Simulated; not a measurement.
Consider Mg2Sn (space group Fm-3m, No. 225; a = 6.818 Å; relaxed with 0.1 eV smearing). Axes: x, y, z lie along the cube axes.

All numbers come from PBE, scalar-relativistic without spin-orbit coupling.

Strains are applied to the cell and any free atomic positions relax; under biaxial strain the out-of-plane vector relaxes too.

One change was made to it. Results:

The pressure (mean of the normal stresses, compression positive) goes from zero to 1.4 GPa; the shortest interatomic distance shrinks by 0.043 Å, from 2.952 Å to 2.909 Å.

Q: Which of these changes matches the shifts?
A. biaxial strain +2.08 %, plane normal [111], relaxed out of plane
B. biaxial strain −0.83 %, plane normal [111], relaxed out of plane
C. biaxial strain −2.08 %, plane normal [111], relaxed out of plane
D. biaxial strain +0.83 %, plane normal [111], relaxed out of plane

A: C, biaxial strain −2.08 %, plane normal [111], relaxed out of plane. For comparison, the pressure in the other runs: biaxial strain +0.83 %, plane normal [111], relaxed out of plane gives -0.5 GPa; biaxial strain −0.83 %, plane normal [111], relaxed out of plane gives 0.5 GPa; biaxial strain +2.08 %, plane normal [111], relaxed out of plane gives -1.1 GPa.

Whether these cells are dynamically stable was not tested.
